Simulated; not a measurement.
**HfN, response to strain**

Start from HfN in the rock salt structure (space group Fm-3m, No. 225; a = 4.548 Å; relaxed with 0.1 eV smearing). Axes: x, y, z lie along the cube axes.

Strains are applied to the cell and any free atomic positions relax; under biaxial strain the out-of-plane vector relaxes too.

Computed with PBE, PAW, 420 eV (no spin-orbit coupling).

Notes on the quantities. energy relative to the base: free energy F.

| biaxial strain, plane normal [001], relaxed out of plane (%) | energy relative to the base (meV/atom) |
|---|---|
| -3 | 47.5 |
| -2.5 | 32.3 |
| -2 | 20.3 |
| -1.5 | 11.2 |
| -1 | 4.9 |
| -0.5 | ? |
| 0 | 0.0 |

Fit ΔE = Aε² + Bε³ (ε in %) to the rows shown and predict the withheld row.

Least squares on the printed values gives A = 4.67 and B = -0.20 meV/atom (largest residual 0.0 meV/atom); this predicts 1.2 meV/atom, and the run gives 1.2 meV/atom, in agreement.

Stability against distortions was not tested. The final runs are not spin-polarised. An odd electron count without spin: HfN.
